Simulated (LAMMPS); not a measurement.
MD of Cr at zero pressure, 1024 atoms, as a liquid; each row is its own run.

Computed with classical MD, pair style meam, file MoCoNiVFeAlCr_2nn.meam, run in LAMMPS.

```csv
T (K),volume (Å³/atom)
1530,13.266
1740,13.479
1960,13.684
2180,13.924
2400,14.153
2720,14.530
2830,14.678
3490,15.563
```

Question: Fit a straight line, y = a + b x, to these rows (x is the first column, y the second) and predict the run at x = 3050.

Answer: Least squares gives a = 11.425 and b = 0.001160. At x = 3050 the fit predicts 14.965 Å³/atom. The run itself gave 14.976 ± 0.005 Å³/atom, so the fit is 0.073 % low.

Caution (rows 1530; 1740; 1960): this liquid lies under chromium's real melting point of about 2180 K, so it is probably undercooled; the potential's own melting point may differ.
